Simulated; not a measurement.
# What Al vacancy does to TiAl3

Base system: an 8-atom supercell of TiAl$_{3}$ (space group I4/mmm, No. 139; a = 3.8239 Å, c = 8.5596 Å) at its relaxed geometry.

Now apply this change: one Al atom is removed from the 2b site (in the Ti layer, with four Ti neighbours), atoms relaxed at fixed cell, starting from a slightly rattled geometry.

All numbers come from an electronic-structure code, r2SCAN, PAW, cutoff 500 eV, scalar-relativistic without spin-orbit coupling, earlier PAW set. Γ-centred 6×8×8 mesh, Fermi–Dirac width 0.05 eV.

```json
[
 {"quantity": "largest displacement of a host atom from its site in the perfect cell", "base": "–", "changed": "0.01 Å", "shift": "–"},
 {"quantity": "mean distance from the defect site to its nearest host atoms", "base": "270 pm", "changed": "270 pm", "shift": "0 pm"}
]
```

Cost of the whole job for the changed cell (relaxation, final SCF and bands): very roughly 7 core-minutes.

In so small a cell the defect repeats every few ångströms: this is an ordered compound, not a dilute defect. Each of the nearest Ti atoms lies midway between two vacancies, so symmetry holds it in place and the zero shift in distance says nothing about a lone vacancy. The final runs are not spin-polarised. The defect cell is not spin-polarised.
